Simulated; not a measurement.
Faces of bulk 2H WSe2 in 1x1 cells, as slabs relaxed from ideal cuts; for each face the lowest of the symmetric, stoichiometric cuts and spin starts that were computed. Real faces may reconstruct in larger cells. No spin-orbit coupling, no Hubbard U.

Method: PBE with D3(BJ) dispersion (plane waves to 420 eV, PAW).

| face | cell area (Å²) | outermost plane spacing of the ideal cut (Å) | γ unrelaxed (J/m²) | γ relaxed (J/m²) | ionisation potential, top face (eV) |
|---|---|---|---|---|---|
| (0001) | 9.31 | 1.68 | 0.31 | 0.31 | – |
| (10-10) | 41.93 | 0.95 | 2.09 | 1.89 | 4.99 |
| (10-11) (Se ended outermost) | 42.95 | 0.56 | 2.07 | ? | ? |
| (11-20) | 72.63 | 1.64 | 2.36 | 2.08 | 4.80 |
| (11-21) | 73.22 | 0.21 | 2.34 | 2.06 | 4.75 |

What belongs in the gaps?


- (10-11) (Se ended outermost), γ relaxed (J/m²): 1.87
- (10-11) (Se ended outermost), ionisation potential, top face (eV): 4.70
